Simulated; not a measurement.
# By hand: formation energy of Al3GaAs4 (P-4m2) from the elements

We look at the formation energy of Al3GaAs4 (P-4m2) from the elements. Reaction: Ga (Cmce) + 4 As (R-3m) + 3 Al (fcc) → Al3GaAs4 (P-4m2). Negative: the products are lower in energy. The value is per atom of the solid.

Al3GaAs4 (P-4m2), 8 atoms in the cell; this is a structure built by hand that this text hasn't matched to a measured one. Conventional cell: a = b = 4.0097 Å, c = 11.3264 Å, α = β = γ = 90.00°.

Method: PAW, neutral cells at 0 K with nuclei at rest, on structures from PBE+D3(BJ). The program runs with its default PAW set. Other levels take these structures. The lattices are those relaxed with PBE+D3(BJ), so at other levels the solids can be strained, which adds to the spread. The r2SCAN runs included a D4 dispersion term, which is taken off here; the LDA runs had none.

Total energies of the cells in eV, at zero smearing width. They compare only within one column; the weights balance every element.

```csv
cell,atoms,weight,r2SCAN,LDA
Al3GaAs4 (P-4m2),8,+4,-24874.47055,-24343.72439
Ga (Cmce),4,−1,-15161.07055,-14827.88016
As (R-3m),2,−8,-9729.09520,-9547.34032
Al (fcc),1,−12,-540.41139,-512.87901
```

r2SCAN: 4 × (-24874.47055) − (-15161.07055) − 8 × (-9729.09520) − 12 × (-540.41139) = -19.113 eV; dividing by 32 atoms gives -0.60 eV/atom.

LDA: 4 × (-24343.72439) − (-14827.88016) − 8 × (-9547.34032) − 12 × (-512.87901) = -13.747 eV; dividing by 32 atoms gives -0.43 eV/atom.

What follows from the r2SCAN value: A formula unit of Al3GaAs4 has 8 atoms, so it forms with -0.5973 × 8 = -4.778 eV, or -461.0 kJ/mol at 96.485 kJ/mol per eV.
